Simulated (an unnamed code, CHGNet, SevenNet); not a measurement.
Lattice parameter c of Cs2O (R-3m, No. 166) at several levels of theory

No measured value is used here.

```json
[
 {"level (code)": "CHGNet 0.3.0", "value (Å)": "25.673"},
 {"level (code)": "SevenNet-0", "value (Å)": "17.952"},
 {"level (code)": "SevenNet-l3i5", "value (Å)": "20.618"},
 {"level (code)": "LDA (unnamed code)", "value (Å)": "19.411"},
 {"level (code)": "PBE-D3(BJ) (unnamed code)", "value (Å)": "20.068"}
]
```

CHGNet 0.3.0, SevenNet-0: the cell has another shape than the first-principles one, perhaps another minimum in the same group. CHGNet 0.3.0: the cell moved over 20 % in volume from its start. The unnamed code's density-functional and Hartree–Fock values are scalar-relativistic unless marked +SOC, with PAW data made under PBE.

Machine-learned potentials (CHGNet 0.3.0, SevenNet-0, SevenNet-l3i5) are trained on DFT data: a solid inside that data is no test of them.

The unnamed code is a first-principles code.
